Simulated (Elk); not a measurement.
Convergence study of the k-point mesh at a smearing width of 0.02 eV for Sr (Fm-3m, 1 atom in the cell)

```xyz
1
Lattice="0.0000 3.0309 3.0309 3.0309 0.0000 3.0309 3.0309 3.0309 0.0000" Properties=species:S:1:pos:R:3 pbc="T T T"
Sr     0.0000     0.0000     0.0000
```

Method of the run: PBE, all-electron FP-LAPW, Elk's shipped species files, APW+lo basis with extra local orbitals in Elk.

Base settings: xctype = 20; rgkmax = 8; stype = 3; swidth = 0.00367493 Ha; ngridk = 4 4 4; gmaxvr = 14 1/bohr; nxlo = 2; lorbcnd = true; lmaxi = 3.

In this ladder: swidth = 0.000734986 Ha.

Only quantities that move along the ladder and can be compared are tabulated.

The starting cell has typed, rounded lattice constants, without a prior relaxation at this level. Its lattice was rescaled by up to half a per cent. Values depend on the basis (sphere radii, cutoffs, local orbitals), which need not be converged. For a metal the base mesh of 4 4 4 is coarse (it stands for a supercell whose shortest vector is 17 Å).

Steps (ngridk): 3 3 3; 4 4 4; 5 5 5; 6 6 6; 7 7 7; 9 9 9; 10 10 10; 13 13 13; 15 15 15; 18 18 18; 22 22 22.

Task: What is the coarsest ngridk that holds the free energy within 2 meV/atom of the last step, with all finer ones?

Result: 10 10 10; the step before is off by 2.2 meV/atom.

```csv
ngridk,free energy less the last step's (meV/atom)
3 3 3,88.82
4 4 4,-39.63
5 5 5,-14.55
6 6 6,25.41
7 7 7,-0.53
9 9 9,2.25
10 10 10,1.38
13 13 13,0.49
15 15 15,0.01
18 18 18,-0.05
22 22 22,0.00
```
